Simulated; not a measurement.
Consider ZrSe2 in the CdI2 type structure (space group P-3m1, No. 164; a = 3.735 Å, c = 6.032 Å; layered, stacked along the Cartesian z axis). Axes: x lies along a and z along c of the hexagonal cell.

All numbers come from PBE-D3(BJ), no spin-orbit coupling.

Base values:

- Pressure: 0.0 GPa

It is then changed as follows: tensor shear ε_xz = +0.35 % (engineering shear γ = 0.0070), atoms relaxed at fixed cell.

**Question.** Estimate the effect on the pressure, valley order, largest internal atomic displacement and energy relative to the base.

**Answer.** The pressure (mean of the normal stresses, compression positive) is still 0.0 GPa; the valley order (the lowest conduction-band minima on the path, energy above the VBM, named in the base's zone) amounts to L (1/2, 0, 1/2) 0.01 eV; L (0, 1/2, 1/2) 0.02 eV; L (1/2, 1/2, 1/2) 0.02 eV; M (1/2, 0, 0) 0.26 eV; the largest internal atomic displacement is 0.010 Å; the energy is nearly the same.

The cells carry an imposed strain or load. Whether these cells are dynamically stable was not tested. The final runs are not spin-polarised.
